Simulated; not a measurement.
Input of the mobility step, PBEsol, finite-displacement electron-phonon coupling, linearised Boltzmann equation run with an electronic-structure code, Si (Fd-3m). Condition of this run: k mesh 12x12x12.

Input:
```
crystal:
  lattice:
    - [0.0, 2.7168509391, 2.7168509391]
    - [2.7168509391, 0.0, 2.7168509391]
    - [2.7168509391, 2.7168509391, 0.0]
  atoms:
    - { symbol: Si, position: [0.0, 0.0, 0.0] }
    - { symbol: Si, position: [0.25, 0.25, 0.25] }
kpoints:
  mp_grid: { grid: [12, 12, 12] }
hamiltonian:
  xc: pbesol
  pseudopotentials: { kind: paw }
scf:
  occupations: { method: fixed }
phonons:
  supercell: [4, 4, 4]
  carrier_mobility: { temperatures: [150, 200, 250, 300, 350, 400, 500, 600] }
```

An excerpt of its output:

```
--- Carrier mobility (electrons): potentials and phonons of a 4×4×4 supercell ---
  scattering by the run's harmonic phonons alone; scattering by impurities, by other carriers and their screening is left out, and so is spin–orbit coupling
  band edge at 6.6279 eV
  valley at (0.0000 0.4200 0.4200), 6 points alike, 0.00 meV above the edge
  a displaced site's charge and quadrupole, each over the dielectric constant: up to 0.000 e and 0.535 e·Å; the charges' sum missed by 0.096 e
  the run chose the mesh 100×100×100 (1.5 steps from a valley's bottom to the thermal energy of 150 K, as the couplings on a denser one leave too little of the memory); type phonons.carrier_mobility.mesh for another
  mobility, cm²/(V·s), of a tensor a third of its trace; what the velocities' spread within the cells of the mesh adds; mean energy transported, in kT; Lorenz number, in (k/e)²:
           mesh  steps/k_T     T (K)         cm⁻³     solution         MRTA        SERTA  in cells    energy    Lorenz
    100×100×100       1.47    150.00          few     6.9458e3     6.9175e3     6.6530e3    7.76 %     1.804     1.360
    100×100×100       1.70    200.00          few     3.7064e3     3.6951e3     3.5699e3    5.93 %     1.729     1.238
    100×100×100       1.90    250.00          few     2.2302e3     2.2251e3     2.1586e3    4.88 %     1.678     1.221
    100×100×100       2.08    300.00          few     1.4668e3     1.4641e3     1.4251e3    4.19 %     1.644     1.244
    100×100×100       2.25    350.00          few     1.0295e3     1.0280e3     1.0033e3    3.70 %     1.623     1.280
    100×100×100       2.41    400.00          few     7.5840e2     7.5746e2     7.4083e2    3.33 %     1.609     1.320
    100×100×100       2.69    500.00          few     4.5613e2     4.5570e2     4.4717e2    2.81 %     1.598     1.403
    100×100×100       2.95    600.00          few     3.0189e2     3.0167e2     2.9677e2    2.45 %     1.599     1.487
       50×50×50       0.74    150.00          few     7.3535e3     7.3238e3     7.2400e3   30.44 %     1.740     1.362
       50×50×50       0.85    200.00          few     3.8138e3     3.8020e3     3.7556e3   23.61 %     1.697     1.244
       50×50×50       0.95    250.00          few     2.2680e3     2.2626e3     2.2356e3   19.58 %     1.659     1.228
       50×50×50       1.04    300.00          few     1.4834e3     1.4807e3     1.4638e3   16.87 %     1.633     1.251
       50×50×50       1.13    350.00          few     1.0385e3     1.0369e3     1.0256e3   14.93 %     1.616     1.286
       50×50×50       1.20    400.00          few     7.6387e2     7.6291e2     7.5502e2   13.46 %     1.605     1.325
       50×50×50       1.35    500.00          few     4.5881e2     4.5837e2     4.5411e2   11.35 %     1.596     1.406
       50×50×50       1.47    600.00          few     3.0355e2     3.0331e2     3.0080e2    9.92 %     1.598     1.488
  SERTA leaves out what is scattered into a state
  not converged in the mesh: from the mesh of half the divisions the mobility moves by up to 5.87 %; 7.8 % of it stand in the velocities' spread within the cells; MRTA moves by up to 5.87 %
  the changes of the potential over all sites missed a rigid shift's by 0.01 % (the site terms' by 0.76 %)
  the long waves of the potentials, up to 0.501 1/Å, are read off 3 elongated supercells
  the phonons are corrected at the wavevectors of the elongated supercells: the repeat alone misses a frequency there by up to 8.75 %, and what leaves one of them out by up to 5.49 %
```

Scattering by harmonic phonons alone: no impurities, screening or carrier-carrier scattering, bands fixed at 0 K. From a coarser fine mesh the values given move by up to 6 %. The mesh was bound by memory.
